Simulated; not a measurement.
Band-edge transport in semiconductors and insulators: KNbO₃ (Amm2) under several functionals (unnamed code with spin-orbit coupling). The PBE cell:

```
KNbO3
1.0
    3.98198     0.00000     0.00000
    0.00000     2.89707     2.91561
    0.00000    -2.89707     2.91561
K Nb O
1 1 3
Direct
  0.50000   0.50952   0.50952
  0.00000   0.99378   0.99378
  0.00000   0.54006   0.02811
  0.00000   0.02811   0.54006
  0.50000   0.03654   0.03654
```

| Functional | cell relaxed with | volume (Å³/atom) | band gap | electron conductivity mass | hole conductivity mass | Seebeck coefficient, n-type 1e19 cm⁻³ |
|---|---|---|---|---|---|---|
| PBE | PBE | 13.45 | 2.24 eV | 0.64 mₑ | 2.00 mₑ | -246 μV/K |
| PBEsol | PBEsol | 12.84 | 1.95 eV | 0.54 mₑ | 1.89 mₑ | -230 μV/K |

For the band gap, PBE gives 2.24 eV and PBEsol 1.95 eV: PBE lies 15 % above.

The PBE and PBEsol rows stand on cells whose volumes differ by 4.8 %, so the difference holds the effect of the cell as well as that of the functional.

Masses are for dilute carriers at 300 K, harmonic means over directions unless an axis is named. Seebeck coefficients are for the stated density at 300 K, with one relaxation time for all states and whether or not that doping can be reached.

Formula and space group known from diffraction (Crystallography Open Database), not checked to be the room-temperature form: KNbO3 (Amm2).
